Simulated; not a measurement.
**Run on a (100) slab of PbTiO3 (cut from a parent of space group no. 221; 15 atoms in the cell): self-consistent single point**

Level of theory: PBE, PAW files (plane waves).

This input was run:

Input:
```yaml
# PbTiO3
crystal:
  lattice:
    - [3.99818700, 0.00000000, 0.00000000]
    - [0.00000000, 3.99818700, 0.00000000]
    - [0.00000000, 0.00000000, 25.92500000]
  atoms:
    - { symbol: Ti, position: [0.50000000, 0.50000000, 0.30858200] }
    - { symbol: Ti, position: [0.50000000, 0.50000000, 0.46171600] }
    - { symbol: Ti, position: [0.50000000, 0.50000000, 0.61485100] }
    - { symbol: Pb, position: [0.00000000, 0.00000000, 0.38514900] }
    - { symbol: Pb, position: [0.00000000, 0.00000000, 0.53828400] }
    - { symbol: Pb, position: [0.00000000, 0.00000000, 0.69141800] }
    - { symbol: O, position: [0.00000000, 0.50000000, 0.30858200] }
    - { symbol: O, position: [0.50000000, 0.50000000, 0.38514900] }
    - { symbol: O, position: [0.50000000, 0.00000000, 0.30858200] }
    - { symbol: O, position: [0.00000000, 0.50000000, 0.46171600] }
    - { symbol: O, position: [0.50000000, 0.50000000, 0.53828400] }
    - { symbol: O, position: [0.50000000, 0.00000000, 0.46171600] }
    - { symbol: O, position: [0.00000000, 0.50000000, 0.61485100] }
    - { symbol: O, position: [0.50000000, 0.50000000, 0.69141800] }
    - { symbol: O, position: [0.50000000, 0.00000000, 0.61485100] }
basis:
  ecutwfc: 420.0 eV
kpoints:
  mp_grid: { grid: [7, 7, 1] }
hamiltonian:
  xc: pbe
  pseudopotentials: { paw: { folder: ./paw }, kind: paw }
efield:
  axis: 3
  dipole_correction: true
scf:
  occupations: { method: methfessel_paxton, width: 0.1 eV }
output:
  forces: true
  eigenvalues: true
```

Output, abridged:

```
WARN dft: RAYON_NUM_THREADS=1 ignored (pool sized by the plan → 1); use --threads N
Pseudopotentials: kind: paw
Pseudopotential: Ti, paw, valence charge 12
Pseudopotential: Pb, paw, valence charge 14
Pseudopotential: O, paw, valence charge 6
Crystal: 15 atoms, lattice volume = 414.424 Å³
Basis set: ecut = 420 eV, 8103 PW (Γ), exchange–correlation on 54×54×360 points (8 copies of the dense FFT grid, shifted against one another)
Bands: 81, of which v1, the nominal top of the filled ones, is band 66 counted from 1 (65 counted from 0)
Symmetry: 8 space group operations
Space group: P4mm (ITA 99), of the structure as read, at distance tolerance 7.5e-5 Å
k-points: 10 of 49
Initial density: superposition of atomic densities (neutral atoms: chi_scale 0, normalization atom)
Initial wavefunctions: pseudopotential atomic-orbital guess
Eigensolver: davidson
Functional: x = pbe(κ = 0.804, μ = 0.2195149727645171), c = pbe(β = 0.06672455060314922)
SCF iter   1: F=—  HF=-48365.495820 eV  |F-HF|=—  |Δ(HF+E_count)|=         —  Δρ=1.39e-1  dr2=9.20e1  ethr=3.10e-3  p=-0.000 e·Å  D=-1.86e-7 V/Å  ΔV_dip=0.00 eV  dr2_dipole=1.58e-2  V_vac-E_F(+/−)=7.80/7.80 eV  ⟨swp⟩=6.1  Hψ=3211  notcnv=0
all-band conjugate gradients solve this SCF's bands
efield: sawtooth ramp at fractional position 0.9500 (placed from the atoms, in the widest stretch of the axis that holds none …
preconditioner: auto → Resta (q_TF=auto, 2.255 Å⁻¹)
SCF iter   2: F=—  HF=-48351.852426 eV  |F-HF|=—  |Δ(HF+E_count)|=    1.36e1  S|Δr|=    0.00e0  Δρ=1.58e-1  dr2=1.35e2  ethr=3.10e-3  p=0.032 e·Å  D=1.38e-2 V/Å  ΔV_dip=-0.36 eV  dr2_dipole=1.65e1  V_vac-E_F(+/−)=5.48/5.84 eV  ⟨swp⟩=4.0  Hψ=2344  [...]
   [... lines left out ...]
SCF iter  18: F=—  HF=-48342.384278 eV  |F-HF|=—  |Δ(HF+E_count)|=   8.23e-7  S|Δr|=    0.00e0  Δρ=1.44e-5  dr2=9.04e-7  ethr=2.02e-9  p=0.082 e·Å  D=3.59e-2 V/Å  ΔV_dip=-0.93 eV  dr2_dipole=6.24e-9  V_vac-E_F(+/−)=3.30/4.24 eV  ⟨swp⟩=2.0  Hψ=1253  [...]
SCF iter  19: F=—  HF=-48342.384279 eV  |F-HF|=—  |Δ(HF+E_count)|=   2.55e-7  S|Δr|=    0.00e0  Δρ=9.82e-6  dr2=4.91e-7  ethr=6.85e-10  p=0.082 e·Å  D=3.59e-2 V/Å  ΔV_dip=-0.93 eV  dr2_dipole=3.32e-9  V_vac-E_F(+/−)=3.30/4.24 eV  ⟨swp⟩=2.0  Hψ=990  [...]
SCF iter  20: F=—  HF=-48342.384279 eV  |F-HF|=—  |Δ(HF+E_count)|=   1.62e-8  S|Δr|=    0.00e0  Δρ=5.49e-6  dr2=1.26e-7  ethr=3.72e-10  p=0.082 e·Å  D=3.59e-2 V/Å  ΔV_dip=-0.93 eV  dr2_dipole=4.74e-8  V_vac-E_F(+/−)=3.30/4.24 eV  ⟨swp⟩=2.0  Hψ=959  [...]
SCF iter  21: F=-48342.384279 eV  HF=-48342.384279 eV  |F-HF|=8.85e-8  |Δ(HF+E_count)|=   2.07e-8  S|Δr|=    0.00e0  Δρ=3.56e-6  dr2=2.62e-8  ethr=7.58e-11  p=0.082 e·Å  D=3.59e-2 V/Å  ΔV_dip=-0.93 eV  dr2_dipole=1.95e-9  V_vac-E_F(+/−)=3.30/4.24 eV [...]
SCF 1 converged in 21 iterations: F = -48342.384279 eV  dr2 = 2.62e-8
SCF converged after 21 iterations
Stability not checked (fill_not_monotonic)
Free energy (F): -48342.384279 eV
Harris-Foulkes:  -48342.384279 eV  (|F-HF|=8.85e-8)
Internal energy: -48342.384279 eV  (E = F + TS)
E sigma→0 (E₀):  -48342.384279 eV
Fermi energy:    3.110658 eV
Step filling:    the computed levels leave a gap of 1.2460 eV = 12.5 smearing widths
Dipole field:    D = 0.035899 V/Å  (p = 0.082218 e·Å, saw-weighted, corrected)
Work function:   Φ+ = withheld (plateau slope 1.1e-2 eV/Å)   Φ− = withheld (plateau slope 1.2e-2 eV/Å)
Levels:          The Fermi level and band energies are counted from a zero that moves with the ramp; work functions are not
--- Per-component energies (eV) ---
  E_band       = -1597.607291
  E_kinetic    = 3205.460445
  E_local      = -134448.538888  (includes V_loc(G=0)·N_el)
  E_nonlocal   = 1554.403572
  E_hartree    = 65722.311884
  E_xc         = -1613.005128
  E_vxc        = -1674.587558  (∫ρ·V_xc dr)
  E_paw        = -35744.612010  (= ΣΔE_a)
  E_vpaw       = -1679.397327  (= ΣTr[D̂ρ^β])
  E_aug_tail   = 0.006515  (compensation charges beyond the density's cutoff)
  E_efield     = 0.001476  (sawtooth field / dipole correction)
  E_vefield    = 0.430514  (∫n·V_field dr)
  E_ewald      = 52981.587855
  E_smearing   = 0.000000  (= −TS)
  E_closure    = -0.000000  (closes the sum)
  Σ components = -48342.384279   (vs F -48342.384279, Δ=0.00e0)
--- Forces (eV/Å), atoms counted from 1 ---
  atom   1  Ti    -0.00000000     0.00000000     2.60772814
  atom   2  Ti    -0.00000000     0.00000000     0.24891282
  atom   3  Ti     0.00000000     0.00000000     1.35606329
  atom   4  Pb     0.00000000     0.00000000    -0.76370164
   [... lines left out ...]
  atom  11  O     -0.00000000     0.00000000    -0.39488007
  atom  12  O     -0.00000000     0.00000000     0.06407376
  atom  13  O     -0.00000000     0.00000000     0.12713795
  atom  14  O      0.00000000     0.00000000    -0.55415614
  atom  15  O      0.00000000     0.00000000     0.12713795
  max |Σ_I F_I| component: 2.30e-4 eV/Å
--- Band table (eV; the first three rows and the last of 10) ---
  k-point 0: bands = ["-54.9154", "-54.8457", "-54.7188", "-31.3079", "-31.1119", "-31.0632", "-31.0632", "-31.0266", "-31.0266", "-30.9791", "-30.9791", "-30.9133", "-15.5821", "-15.3479", "-14.8325", "-14.7173", "-14.6029", "-14.5160", "-14.4190", [...]
  k-point 1: bands = ["-54.9153", "-54.8455", "-54.7186", "-31.3075", "-31.1115", "-31.0725", "-31.0628", "-31.0350", "-31.0262", "-30.9887", "-30.9787", "-30.9128", "-15.5005", "-15.2811", "-14.7873", "-14.7044", "-14.5710", "-14.5052", "-14.3886", [...]
  k-point 2: bands = ["-54.9151", "-54.8453", "-54.7184", "-31.3067", "-31.1105", "-31.0933", "-31.0619", "-31.0539", "-31.0255", "-31.0102", "-30.9778", "-30.9118", "-15.3160", "-15.1539", "-14.7085", "-14.6521", "-14.4956", "-14.4467", "-14.3216", [...]
  k-point 9: bands = ["-54.9144", "-54.8445", "-54.7175", "-31.3042", "-31.1077", "-31.1076", "-31.1075", "-31.0670", "-31.0669", "-31.0251", "-31.0250", "-30.9089", "-14.9552", "-14.7366", "-14.6681", "-14.6563", "-14.4650", "-14.4283", "-14.4079", [...]
```

The run converged in 21 iterations.

The starting cell has typed, rounded lattice constants, without a prior relaxation at this level. The slab is cut from that crystal, and its faces are unrelaxed. Its lattice was rescaled in the plane by a random factor within 2.5 % of one. Spin-orbit coupling is off. Spin polarisation is off, though cut faces can carry moments; a gap of a slab can lie between surface states. Forces in this geometry exceed 1 eV/Å.

Cost on one core of a shared machine: roughly 60 s.
